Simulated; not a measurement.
## Pulling apart rutile IrO2 on a (100) plane

A periodic column of 18 atoms of rutile IrO2 on a (100) plane, 13.6 Å high with a cross-section of 14.40 Å², is opened rigidly by δ between two planes (O and O) that lie 0.53 Å apart in the crystal; no atom relaxes. E is the energy per area over the closed crystal. It reaches 4.21 J/m² at δ = 3.5 Å and 4.226 J/m² at 7 Å, which is taken as W, the work of separation into unrelaxed faces. Rose's binding relation, made for metals, has E = W·[1 - (1 + t)·exp(-t)] with t = δ/λ, so each row gives a t, and t should be a line through zero in δ. At large t a small error in W moves t much: 1 % in W is about 0.05 at t = 3. These are PBE (plane waves to 420 eV, PAW) values and carry that method's errors. All rows share a 13×9×3 k mesh and Fermi-Dirac smearing of 0.1 eV (energies taken to zero smearing), without spin polarisation or spin-orbit coupling.

| δ (Å) | t | E (J/m²) |
|---|---|---|
| 0.30 | 0.67 | 0.617 |
| 0.45 | 1.03 | 1.157 |
| 0.60 | 1.39 | 1.712 |
| 0.80 | 1.89 | 2.385 |
| 1.00 | 2.41 | 2.930 |
| 1.70 | ? | ? |

Fit t of the 5 rows that show it with a straight line. With u = δ - 0.63, the rows have u = -0.33000, -0.18000, -0.03000, 0.17000, 0.37000. Means: u 0, t 1.478. About the means, the sum of products is 0.76480 and the sum of squares of u is 0.30800; the slope is their ratio. Least squares gives t = 1.478 + 2.483·u. Residuals (row less fit): 0.011, -0.001, -0.014, -0.010, 0.013; standard error 0.014 (degrees of freedom: 3). The slope gives λ = 0.40 Å, and the line's value at δ = 0 is -0.09, where the relation has zero. The relation's largest opening stress is W/(e·λ) = 4.226/(2.718 × 0.40) × 10 = 39 GPa; the steepest step between computed openings has 37 GPa.

**Question.** What does the fit predict for t at δ = 1.70, and how far is the calculated value from it?

**Answer.** u = 1.07000, so t = 1.478 + 2.483 × 1.07000 = 4.135. The calculation gives 4.20, 0.065 above the prediction (1.8 % of the range of t in the table). The row lies outside the fitted rows, so this is an extrapolation.

 Openings of 0.15, 1.3, 2.2 and 2.8 Å were run too and aren't shown. Only series are tabulated where E rises all the way to W of 0.6 J/m² or more and the shown t lie near a line through zero, so the table doesn't show how often the relation holds.

In energy, the predicted t means E = 4.226 × [1 - (1 + 4.13)·exp(-4.13)] = 3.88 J/m², against 3.90 J/m² from the run.

Each row is one calculation, so residuals can be the form's limits or numerical noise.
